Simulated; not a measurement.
Take HfN in the rock salt structure (space group Fm-3m, No. 225; a = 4.5255 Å) as the base. Axes: x, y, z lie along the cube axes.

Calculations: r2SCAN/PAW, spin-orbit coupling left out.

Free-standing slabs (2 atom(s) a layer) normal to the z axis with 15 Å of vacuum; in-plane cell held at bulk.

One change was made to it. Results:

```tsv
quantity	base	after
band gap	zero	zero
shortest interatomic distance	2.263 Å	2.082 Å
```

Which change produced these results?
A) 1 layer
B) 7 layers
C) 4 layers
D) 6 layers
E) 2 layers

C, 4 layers. For comparison, the shortest interatomic distance in the other runs: 2 layers gives 2.229 Å; 1 layer gives 2.263 Å (symmetry keeps it flat, so with the in-plane cell held its bonds stay at the bulk length); 7 layers gives 2.134 Å; 6 layers gives 2.107 Å.

Whether these cells are dynamically stable was not tested. The final runs are not spin-polarised. An odd electron count without spin: HfN.
